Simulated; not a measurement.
Data:

```xyz
2
Lattice="0.0000 2.0223 1.9908 2.0223 0.0000 1.9908 2.0223 2.0223 0.0000" Properties=species:S:1:pos:R:3 pbc="T T T"
Li     0.0000     0.0000     0.0000
F      2.0223     2.0223     1.9908
```

All values below come from PBE, rigid bands (plane waves, PAW, scalar-relativistic). Condition of this run: biaxial stress in (001) of -1.2 GPa (compression positive) (the target of the relaxation). Cell: cell and atoms relaxed with PBEsol, then loaded as said.

Q: Predict the electron conductivity mass (n e² τ/σ) at 300 K, by direction if it differs.

A: 0.90 mₑ.

Q: Predict the hole conductivity mass (n e² τ/σ) at 300 K, by direction if it differs.

A: 3.6 mₑ.

Q: And the band gap?

A: 9.11 eV at this level; semilocal functionals usually fall short of the measured gap.

Rigid bands, one relaxation time for all states, no polarons. Spin-orbit coupling is left out. Geometry: cell and atoms relaxed with PBEsol.
